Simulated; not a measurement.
Start of a relaxation of wurtzite CdSe, (0001) cell, strained to ZnSe +1.0% (held in plane at the lattice of ZnSe strained by +1 %):

```yaml
crystal:
  lattice:
    - [4.08805, 0.00000, 0.00000]
    - [-2.04403, 3.54036, 0.00000]
    - [0.00000, 0.00000, 7.52004]
  atoms:
    - { symbol: Cd, position: [0.33333, 0.66667, 0.00000] }
    - { symbol: Se, position: [0.33333, 0.66667, 0.37600] }
    - { symbol: Cd, position: [0.66667, 0.33333, 0.50000] }
    - { symbol: Se, position: [0.66667, 0.33333, 0.87600] }
```

Calculation: PBE (plane waves to 420 eV, PAW). No spin–orbit coupling. Its k-point mesh 9×9×4, Fermi–Dirac width 0.01 eV.

Held fixed: cell quantities a, b, angles; free forces relaxed under 0.01 eV/Å.

What does it relax into, and how much energy is released?

The energy falls by 0.179 eV, and the end has space group P6_3mc, which the start had and the run cannot lower.

```yaml
crystal:
  lattice:
    - [4.08805, 0.00000, 0.00000]
    - [-2.04403, 3.54036, 0.00000]
    - [0.00000, 0.00000, 7.56372]
  atoms:
    - { symbol: Cd, position: [0.33333, 0.66667, 0.01333] }
    - { symbol: Se, position: [0.33333, 0.66667, 0.36267] }
    - { symbol: Cd, position: [0.66667, 0.33333, 0.51333] }
    - { symbol: Se, position: [0.66667, 0.33333, 0.86267] }
```
